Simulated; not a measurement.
Base system: CsPbCl3 in the cubic perovskite structure (space group Pm-3m, No. 221; a = 5.6735 Å). Axes: x, y, z lie along the cube axes.

All numbers come from Kohn–Sham DFT with the r2SCAN functional, run with PAW and 500 eV plane waves, without spin-orbit coupling.

For the base:

```
Item                            Result
-----------------------------  -------
Shortest interatomic distance  2.837 Å
```

The change: the symmetric strain tensor [-0.0052 0.0062 -0.0014; 0.0062 -0.0198 0.0039; -0.0014 0.0039 -0.0123]; the atoms relax in the strained cell.

Problem. Predict the new electron mass, stress, energy relative to the base and shortest interatomic distance.

Solution. The electron mass amounts to 0.12 mₑ along x, 0.60 mₑ along y, 0.71 mₑ along z (at R); the stress (xx, yy, zz, yz, xz, xy; compression positive) is (0.61, 1.47, 1.01, -0.04, 0.01, -0.07) GPa; the energy grows by 5.0 meV/atom; the shortest interatomic distance falls by 0.056 Å, from 2.837 Å to 2.781 Å.

Spin-orbit coupling, missing from the scalar runs, strongly splits the Pb 6p conduction bands: it would lower the gap and make the electron mass far less anisotropic than here. The levels and masses belong to the bands next to the band gap. Masses are band curvatures over ±0.01 Å⁻¹ around the edge. Stability against distortions was not tested. Many cubic perovskites are stable only at high temperature; tilts and polar distortions were not tested. This is not the structure that CsPbCl3 has at room temperature and ambient pressure.
